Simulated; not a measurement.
Adsorption energy and surface dipole of F on monolayer 1H MoS2, one in a 3x3 cell, started at the site 'over Mo at depth 1.6 Å', worked from the runs' numbers; total energies count from the potentials' own zero.

Host crystal: monolayer 1H MoS2, with a band gap (PBE, scalar-relativistic without spin-orbit coupling).

Computed with PBE (plane waves to 420 eV, PAW).

Set-up: 28 atoms; mesh 2x2x1; 0.01 eV smearing; dipole correction on; 1 atoms held, the rest relaxed; no symmetry held; spin-polarised, ending with about 1.0 μB a cell; orders that need a larger cell were not tried, no spin-orbit, no U, no dispersion correction. At the end it is bonded to S. In PBE it is, or lies within 0.03 eV of, the lowest of the starts that converged.

```csv
quantity,value
slab with the adsorbate,-61671.395 eV
"clean slab, same cell and mesh",-60865.332 eV
"reference, ½ F2(g)",-805.593 eV
area of the cell,79.05 Å²
change of the step from the bottom to the top vacuum level,0.546 eV
```

Problem. What is the adsorption energy against this reference?

Solution. E(slab + adsorbate) − E(slab) − E(reference) = -0.47 eV, so in this state the adsorbate is more stable than in the reference, at a coverage of 1.27 a nm².

Problem. What dipole does adsorption add to the slab along the outward normal (Helmholtz relation, ε₀ = 0.005526 e/(V·Å))?

Solution. p = −ε₀·A·ΔV = -0.238 e·Å = -1.15 D; its negative end points to the vacuum, which raises the vacuum level.
